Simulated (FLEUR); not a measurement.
# A short convergence ladder for BP (R3m, 2 atoms in the cell)

```
CELL_PARAMETERS angstrom
      0.00000     2.28135     2.28135
      2.28135     0.00000     2.28135
      2.28135     2.28135     0.00000
ATOMIC_POSITIONS crystal
  B  0.00633 0.00633 0.00633
  P  0.25000 0.25000 0.25000
```

Base method: PBE, all-electron FLAPW (FLEUR), scalar-relativistic valence.

Base settings: Kmax = 4.4 1/bohr; GmaxXC = 17.6 1/bohr; xcFunctional = pbe; jspins = 1; l_soc = F; mode = hist; fermiSmearingEnergy = 0.00183747 Htr; mesh (inpgen div1-3) = 4 4 4; inpgen gamma flag = true; Gmax = 17.6 1/bohr.

**The width of Fermi-Dirac smearing**

The mesh stays at the base's, so the ladder's end is converged at best in this setting alone.

Only quantities that move along the ladder and can be compared are tabulated; the gap is left out on so coarse a mesh.

```csv
fermiSmearingEnergy,free energy less the last step's (meV/atom),largest difference of a force vector from the last step's (eV/Å)
0.0367493 Htr,-245.34,0.292
0.0183747 Htr,-28.53,0.138
0.00734986 Htr,-1.12,0.029
0.00367493 Htr,-0.03,0.002
0.00073499 Htr,0.00,0.000
```

Widest fermiSmearingEnergy that holds the forces within 0.02 eV/Å of the last step, with all finer ones: 0.00367493 Htr; the step before is off by 0.029 eV/Å.

Widest fermiSmearingEnergy that holds the free energy within 2 meV/atom of the last step, with all finer ones: 0.00734986 Htr; the step before is off by 29 meV/atom.

On the base run: the starting cell has typed, rounded lattice constants, without a prior relaxation at this level. Its lattice was rescaled by up to half a per cent. One atom was moved a little off its site on purpose. Values depend on the basis (sphere radii, cutoffs, local orbitals), which need not be converged. In the base run, forces exceed 1 eV/Å.
